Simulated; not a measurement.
rock salt MgO, (001) cell, strained to ZnO (held in plane at the lattice of ZnO): strain +1.80 and +1.80 % in plane, -1.14 % along the normal after relaxing.

```
CELL_PARAMETERS angstrom
      3.06177     0.00000     0.00000
      0.00000     3.06177     0.00000
      0.00000     0.00000     4.20506
ATOMIC_POSITIONS crystal
  Mg 0.00000 0.00000 0.00000
  O  0.50000 0.50000 0.00000
  Mg 0.50000 0.50000 0.50000
  O  0.00000 0.00000 0.50000
```

Values marked by level come from PBE (plane waves to 420 eV, PAW); r2SCAN (plane waves to 500 eV, PAW); PBE with spin-orbit coupling (plane waves to 420 eV, PAW); HSE06 (plane waves to 420 eV, PAW); HSE06 with spin-orbit coupling (plane waves to 420 eV, PAW). Geometries and values that name no level are of the first. Values not marked SOC have no spin–orbit coupling; PBE gaps are too small against experiment. Its k-point mesh 10×10×8, Fermi–Dirac width 0.01 eV. HSE06 ran on meshes of its own (7×7×5, 6×6×4); its edges and gaps are taken over the mesh and over extra points off it, mostly where PBE has its edges.

All levels ran on one geometry.

| level | mesh | gap (eV) | valence edge over the mean potential (eV) | conduction edge (eV) |
|---|---|---|---|---|
| PBE | 10×10×8 | 4.21 | 4.68 | 8.90 |
| r2SCAN | 10×10×8 | 5.08 | 4.28 | 9.35 |
| HSE06 | 7×7×5 | ___ | ___ | ___ |
| PBE+SOC | 10×10×8 | 4.20 | 4.70 | 8.90 |
| HSE06+SOC | 6×6×4 | ___ | ___ | ___ |

**Question.** Some entries are withheld; supply them.

**Answer.** 
- HSE06, gap (eV): 5.90
- HSE06, valence edge over the mean potential (eV): 3.46
- HSE06, conduction edge (eV): 9.35
- HSE06+SOC, gap (eV): 5.88
- HSE06+SOC, valence edge over the mean potential (eV): 3.47
- HSE06+SOC, conduction edge (eV): 9.35
